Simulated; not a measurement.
Given:

End structure of monolayer 1H MoS2:

```yaml
crystal:
  lattice:
    - [3.18465, 0.00000, 0.00000]
    - [-1.59233, 2.75799, 0.00000]
    - [0.00000, 0.00000, 22.50000]
  atoms:
    - { symbol: Mo, position: [0.33333, 0.66667, 0.50000] }
    - { symbol: S, position: [0.66667, 0.33333, 0.56945] }
    - { symbol: S, position: [0.66667, 0.33333, 0.43055] }
```

Slab: 3 atoms; k 6x6x1, smearing 0.025 eV, dipole-corrected; single point; on the structure that PBE left under its start's symmetry; no spin, no spin-orbit, no U.

Question: What highest filled level below the top vacuum level does HSE06, at the PBE geometry give?

Answer: 6.39 eV

Question: What is the computed gap of the slab on its k-mesh (HSE06, at the PBE geometry)?

Answer: 2.13 eV
